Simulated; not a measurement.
We consider SrO2 (I4/mmm, No. 139; structure not from a measured cell), described by r²SCAN+rVV10 (plane waves, PAW).

Settings: plane-wave cutoff 560 eV, 14×14×14 k mesh, Fermi–Dirac smearing 0.01 eV, scalar-relativistic PAW data made under PBE.

Computed at the level's own relaxed cell.

**Question.** What does this level give for the band gap, direct gap at Γ, equilibrium lattice constant a and c axis length?

**Answer.** 
* **band gap**: 3.41 eV
* **direct gap at Γ**: 5.72 eV
* **equilibrium lattice constant a**: 3.524 Å
* **c axis length**: 6.623 Å

Spin–orbit coupling is not included.

Static lattice: no zero-point or thermal effects.

The result took roughly 30 core-seconds.
